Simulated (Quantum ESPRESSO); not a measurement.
Quantum ESPRESSO run on CdI2 (P-3m1, 18 atoms in the cell): self-consistent single point.

Method of the run: PBE, GBRV 1.5 ultrasoft (PBE) pseudopotentials (plane waves; Quantum ESPRESSO).

```
CELL_PARAMETERS angstrom
      4.25927     0.00000     0.00000
     -2.12964     3.68864     0.00000
      0.00000     0.00000    43.06701
ATOMIC_POSITIONS crystal
  Cd 0.33333 0.66667 0.25000
  Cd 0.66667 0.33333 0.75000
  Cd 0.00000 0.00000 0.41670
  Cd 0.00000 0.00000 0.58330
  Cd 0.00000 0.00000 0.08340
  Cd 0.00000 0.00000 0.91660
  I  0.66667 0.33333 0.37710
  I  0.33333 0.66667 0.62290
  I  0.33333 0.66667 0.12310
  I  0.66667 0.33333 0.87690
  I  0.33333 0.66667 0.95640
  I  0.66667 0.33333 0.04360
  I  0.66667 0.33333 0.54370
  I  0.33333 0.66667 0.45630
  I  0.33333 0.66667 0.78970
  I  0.66667 0.33333 0.21030
  I  0.00000 0.00000 0.71040
  I  0.00000 0.00000 0.28960
```

Reference input (self-consistent single point, DFT, PBE, plane waves, GBRV 1.5 ultrasoft (PBE) pseudopotentials): ecutwfc = 40 Ry; ecutrho = 200 Ry; occupations = smearing; smearing = fermi-dirac; degauss = 0.0036749 Ry; potentials = {Cd: cd_pbe_v1.uspp.F.UPF, I: i_pbe_v1.uspp.F.UPF}; K_POINTS = automatic 5 5 1 0 0 0; conv_thr = 1e-11 Ry; mixing_beta = 0.3. This run's input differs from it in these lines:

```diff
@@ -49,3 +49,3 @@
 K_POINTS automatic
-5 5 1  0 0 0
+4 4 1  0 0 0
```

Output, abridged:

```
     Self-consistent Calculation

     iteration #  1     ecut=    40.00 Ry     beta= 0.30

     Threshold (ethr) on eigenvalues was too large:
     Diagonalizing with lowered threshold

     c_bands:  2 eigenvalues not converged

     negative rho (up, down):  1.375E-01 0.000E+00

     total energy              =   -1476.89891551 Ry
     estimated scf accuracy    <       0.16459498 Ry

     iteration #  2     ecut=    40.00 Ry     beta= 0.30

     negative rho (up, down):  1.378E-01 0.000E+00

     total energy              =   -1476.90416055 Ry
     estimated scf accuracy    <       0.04038748 Ry

     iteration #  3     ecut=    40.00 Ry     beta= 0.30

     negative rho (up, down):  1.386E-01 0.000E+00

     total energy              =   -1476.91000604 Ry
     estimated scf accuracy    <       0.00710612 Ry

   [... 10 blocks of this kind left out ...]

     iteration # 14     ecut=    40.00 Ry     beta= 0.30

     negative rho (up, down):  1.392E-01 0.000E+00

     total energy              =   -1476.91070480 Ry
     estimated scf accuracy    <          1.9E-11 Ry

     iteration # 15     ecut=    40.00 Ry     beta= 0.30

     negative rho (up, down):  1.392E-01 0.000E+00
     End of self-consistent calculation

     the Fermi energy is     4.7152 ev

!    total energy              =   -1476.91070480 Ry
     estimated scf accuracy    <          4.4E-12 Ry
     smearing contrib. (-TS)   =      -0.00000000 Ry
     internal energy E=F+TS    =   -1476.91070480 Ry

     convergence has been achieved in  15 iterations

     negative rho (up, down):  1.392E-01 0.000E+00

     Forces acting on atoms (cartesian axes, Ry/au):

     atom    1 type  1   force =     0.00000000    0.00000000   -0.00048638
     atom    2 type  1   force =     0.00000000    0.00000000    0.00048638
     atom    3 type  1   force =    -0.00000000   -0.00000000    0.00000322
     atom    4 type  1   force =     0.00000000    0.00000000   -0.00000322
     atom    5 type  1   force =     0.00000000    0.00000000   -0.00052988
   [... lines left out ...]
     Total force =     0.024333     Total SCF correction =     0.000004
   [... lines left out ...]

     negative rho (up, down):  1.392E-01 0.000E+00
          total   stress  (Ry/bohr**3)                   (kbar)     P=       14.89
   0.00010981  -0.00000000   0.00000000           16.15       -0.00        0.00
  -0.00000000   0.00010981   0.00000000           -0.00       16.15        0.00
   0.00000000   0.00000000   0.00008396            0.00        0.00       12.35

   JOB DONE.
```

The run converged in 15 iterations. Against the reference run the free energy goes up by 6.5 meV/atom, the pressure hardly changes (1.39 to 1.49 GPa), the largest force stays at 0.194 eV/Å and the gap on the mesh goes from 2.484 to 2.337 eV. The full log also holds: “c_bands:  1 eigenvalues not converged”.

The starting cell comes from a database of computed structures (which also holds hypothetical and non-ambient phases and stackings), without a prior relaxation at this level. Its lattice was rescaled by a random factor within 2.5 % of one. Spin-orbit coupling is off.

Cost on one core of a shared machine: roughly 6 min.
